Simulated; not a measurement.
A relaxation of the atoms of Mg (P-1, 2 atoms in the cell) with the program.

Level of theory: PBE, harder PAW files (source: dft) (plane waves).

The change in words: atoms moved at random; relax: default → atoms; relax.f_tol: default → 0.1 eV/Å. Reference geometry:
```
CELL_PARAMETERS angstrom
      3.16124     0.00000     0.00000
     -1.58062     2.73771     0.00000
      0.00000     0.00000     5.12372
ATOMIC_POSITIONS crystal
  Mg 0.33333 0.66667 0.25000
  Mg 0.66667 0.33333 0.75000
```

Reference input (self-consistent single point, DFT, PBE, plane waves, harder PAW files (source: dft)): basis.ecutwfc = 45.6 Ry; kpoints.mp_grid.grid = 16 16 9; hamiltonian.xc = pbe; hamiltonian.pseudopotentials = {kind: paw, source: dft}; scf.occupations.method = fermi_dirac; scf.occupations.width = 0.0073 Ry. This run's input differs from it in these lines:

Input:
```diff
@@ -7,4 +7,4 @@
   atoms:
-    - { symbol: Mg, position_ang: [-0.00000191, 1.82514091, 1.28093000] }
-    - { symbol: Mg, position_ang: [1.58061891, 0.91256909, 3.84279000] }
+    - { symbol: Mg, position_ang: [-0.01307836, 1.81118680, 1.27199423] }
+    - { symbol: Mg, position_ang: [1.59369536, 0.92652320, 3.85172577] }
 basis:
@@ -18,2 +18,4 @@
   occupations: { method: fermi_dirac, width: 0.0073 Ry }
+relax:
+  f_tol: 0.1
 output:
```

The program printed (abridged):

```
   [... SCF lines of the steps left out ...]
relax step   1: F+E_penalty+E_count = -3847.67172561 eV  Δ(F+E_penalty+E_count) = +0.000e0 eV  max|allowed force component| = 5.369e-2 eV/Å  Δτ_max = 0.0000 Å  (5 SCF iters, dr2 threshold 1.00e-4 eV, accepted)
relax step   2: F+E_penalty+E_count = -3847.67173040 eV  Δ(F+E_penalty+E_count) = -4.793e-6 eV  max|allowed force component| = 5.519e-2 eV/Å  Δτ_max = 0.0000 Å  (3 SCF iters, accepted)
Stability not checked: this state was not tested for a lower state beside it, because too few of the mixer's solves of this state at the end of the SCF gave a …
Free energy (F): -3847.671730 eV
Internal energy: -3847.642491 eV  (E = F + TS)
E sigma→0 (E₀):  -3847.657111 eV
Entropy (-TS):   -0.029240 eV (-14.620 meV/atom)
Fermi energy:    5.915165 eV
--- Forces (eV/Å), atoms counted from 1 ---
  atom   1  Mg     0.02102620     0.02111598     0.05518807
  atom   2  Mg    -0.02102620    -0.02111598    -0.05518807
--- Stress (GPa, compression-positive) ---
        1.482461       0.088540       0.007204
        0.088540       1.290693       0.007227
        0.007204       0.007227       1.336118
  P = ⅓ Tr σ = 1.3698 GPa (13.698 kbar)
   [... lines left out ...]
--- Relaxed structure (2 steps of the walk, 2 accepted, 0 SCFs on fresh bases) ---
  F+E_penalty+E_count = -3847.67173040 eV   max|allowed force component| = 5.519e-2 eV/Å
  atoms:
    - { symbol: Mg, position: [0.32664799913529147, 0.6615699982832366, 0.248255999547204] }
    - { symbol: Mg, position: [0.6733520008647086, 0.3384300017167633, 0.7517440004527961] }
```

The run converged, but only because the forces at the start were already below the loose tolerance of 0.1 eV/Å. The atoms stayed where the random displacement had put them, so the "relaxed" P-1 structure is still a distorted hcp cell and not the energy minimum.

Summary of the result:
- Free energy E − TS (on the zero of these files): -3847.6717 eV
- Fermi level (on the code's own zero): 5.92 eV
- Pressure: 1.37 GPa
- Largest force (vector length): 0.063 eV/Å
- Relaxation steps: 2

The starting cell comes from a database of computed structures (which also holds hypothetical and non-ambient phases and stackings), without a prior relaxation at this level. Its lattice was rescaled by a random factor within 2.5 % of one. For this run, on top of that: atoms moved at random. The program's pressure includes its estimate of the finite-basis (Pulay) stress.

Cost on one core of a shared machine: roughly 2 min.
